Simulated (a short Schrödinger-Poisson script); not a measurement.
## Symmetric double-gate stack, ZrO2 on p-type GaAs

System: symmetric double-gate stack, ZrO2 on p-type GaAs, at 300 K.

```tsv
layer	material	thickness (nm)	Na (cm⁻³)
1	ZrO2	8.2	-
2	GaAs	3	5e15
3	ZrO2	8.2	-
```

Constants are typed, rounded textbook-type inputs, not results; the design itself was drawn at random and stands for no fabricated device. ZrO2: permittivity 25, conduction-band edge (eV) 1.47, gap (eV) 5.7, electron mass (mₑ) 0.3. GaAs: permittivity 12.9, conduction-band edge (eV) 0, gap (eV) 1.424, Nv at 300 K (cm⁻³) 9e18.

Channel valleys (confinement mass, in-plane density-of-states mass, number): Γ 0.067, 0.067, 1. At the gates, both at one voltage, the conduction-band edge of layer 1 lies 1.96 eV − eVg above the Fermi level of the channel. Gaps are held at their typed values at every temperature. Mesh 0.03 nm at interfaces.

Solved with a short Schrödinger-Poisson script written for these runs: 1D Poisson equation in equilibrium, electrons quantum, Hartree (BenDaniel-Duke, 12 states a valley, the channel's in-plane mass for all, wave functions ending at the dielectric), parabolic valleys, classical holes, full ionisation, no traps, pinning or gate leakage.

| Vg (V) | electrons (cm⁻²) | C (μF/cm²) | Γ E0 (meV) | Γ E1 (meV) |
|---|---|---|---|---|
| 0.8 | 3.90e6 | < 0.003 | 313.6 | - |
| 0.9 | 1.87e8 | < 0.003 | 213.6 | - |
| 1 | 8.77e9 | 0.0544 | 113.9 | - |
| 1.1 | 2.52e11 | 1.03 | 22.6 | - |
| 1.2 | 1.28e12 | 2.03 | -40.7 | - |

Gate voltages with under 1e6 electrons/cm² are left out.

Subbands count from the Fermi level; a dash marks a level above the dielectric's band edge. The capacitance is that of both gates.
